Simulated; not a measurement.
## InP: response to strain

Base system: InP in the zinc blende structure (space group F-43m, No. 216; a = 5.9594 Å). Axes: x, y, z lie along the cube axes.

Strains are applied to the cell and any free atomic positions relax; under biaxial strain the out-of-plane vector relaxes too.

Method: plane-wave PAW DFT at the PBE level (unnamed code 420 eV), no SOC.

Notes on the quantities. pressure: mean of the normal stresses, compression positive.

```csv
case,electron mass,pressure,shortest interatomic distance
base,0.037 mₑ (at Γ),0.00 GPa,2.580 Å
"biaxial strain −4.66 %, plane normal [001], relaxed out of plane","0.067 mₑ out of plane, 0.043 mₑ in plane (at Γ)",3.03 GPa,2.544 Å
"biaxial strain −0.72 %, plane normal [001], relaxed out of plane","0.042 mₑ out of plane, 0.038 mₑ in plane (at Γ)",0.41 GPa,2.575 Å
"biaxial strain −4.16 %, plane normal [111], relaxed out of plane",0.052 mₑ (at Γ),4.05 GPa,2.522 Å
isotropic strain −2.14 %,0.062 mₑ (at Γ),4.50 GPa,2.525 Å
isotropic strain −1.21 %,___,___,2.549 Å
uniaxial strain ε_xx = −1.09 %,"0.039 mₑ along x, 0.042 mₑ across (at Γ)",0.67 GPa,2.571 Å
uniaxial strain ε_yy = +3.36 %,–,-1.83 GPa,2.610 Å
uniaxial strain ε_zz = −1.40 %,"0.040 mₑ along z, 0.044 mₑ across (at Γ)",0.86 GPa,2.568 Å
tensor shear ε_xy = +1.22 %,–,0.01 GPa,2.573 Å
```

Complete the table.


- isotropic strain −1.21 %, electron mass: 0.051 mₑ (at Γ)
- isotropic strain −1.21 %, pressure: 2.37 GPa

The levels and masses belong to the bands next to the band gap. Masses are band curvatures over ±0.01 Å⁻¹ around the edge. No phonon test of stability was made.
